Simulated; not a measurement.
Start of a relaxation of Zr-slab on MoS2 (a run towards one local minimum of the spacing) (MoS2 trigonal-prismatic (1H); facing atoms over hollows or bridges; layers strained to one cell):

```yaml
crystal:
  lattice:
    - [3.15398, 0.00000, 0.00000]
    - [-1.57699, 2.73143, 0.00000]
    - [0.00000, 0.00000, 31.70000]
  atoms:
    - { symbol: S, position: [0.66667, 0.33333, 0.28391] }
    - { symbol: Mo, position: [0.33333, 0.66667, 0.33312] }
    - { symbol: S, position: [0.66667, 0.33333, 0.38233] }
    - { symbol: Zr, position: [0.00000, 0.00000, 0.47382] }
    - { symbol: Zr, position: [0.33333, 0.66667, 0.55457] }
    - { symbol: Zr, position: [0.00000, 0.00000, 0.63533] }
    - { symbol: Zr, position: [0.33333, 0.66667, 0.71609] }
```

Method: PBE+D3(BJ) (plane waves to 420 eV, PAW). Spin–orbit coupling is left out; the runs are not spin-polarised. Its k-point mesh 15×15×1, Fermi–Dirac width 0.05 eV. A dipole correction is on.

Held fixed: the whole cell; x and y of atoms 6, 7 are held; free forces relaxed under 0.012 eV/Å.

Task: What does it relax into, and how much energy is released?

Result: The energy falls by 0.445 eV, and the end has space group P3m1, which the start had and the run cannot lower; the largest move of an atom within the cell is 0.612 Å (S3).

```yaml
crystal:
  lattice:
    - [3.15398, 0.00000, 0.00000]
    - [-1.57699, 2.73143, 0.00000]
    - [0.00000, 0.00000, 31.70000]
  atoms:
    - { symbol: S, position: [0.66667, 0.33333, 0.29752] }
    - { symbol: Mo, position: [0.33333, 0.66667, 0.34601] }
    - { symbol: S, position: [0.66667, 0.33333, 0.40164] }
    - { symbol: Zr, position: [0.00000, 0.00000, 0.46310] }
    - { symbol: Zr, position: [0.33333, 0.66667, 0.54273] }
    - { symbol: Zr, position: [0.00000, 0.00000, 0.62534] }
    - { symbol: Zr, position: [0.33333, 0.66667, 0.70284] }
```
